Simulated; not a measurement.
Response to strain in BeTe

Start from BeTe in the zinc blende structure (space group F-43m, No. 216; a = 5.664 Å). Axes: x, y, z lie along the cube axes.

Strains are applied to the cell and any free atomic positions relax; under biaxial strain the out-of-plane vector relaxes too.

The values are results of DFT with PBE, PAW potentials and a 420 eV plane-wave cutoff, without spin-orbit coupling, not measurements.

Candidates:
(a) biaxial strain +0.42 %, plane normal [111], relaxed out of plane
(b) biaxial strain +1.67 %, plane normal [111], relaxed out of plane
(c) biaxial strain +0.83 %, plane normal [111], relaxed out of plane
(d) biaxial strain −0.83 %, plane normal [111], relaxed out of plane

Q: Order them by out-of-plane strain, lowest first.

A: (b) biaxial strain +1.67 %, plane normal [111], relaxed out of plane (-0.62 %), (c) biaxial strain +0.83 %, plane normal [111], relaxed out of plane (-0.31 %), (a) biaxial strain +0.42 %, plane normal [111], relaxed out of plane (-0.15 %), (d) biaxial strain −0.83 %, plane normal [111], relaxed out of plane (+0.33 %)

Whether these cells are dynamically stable was not tested.
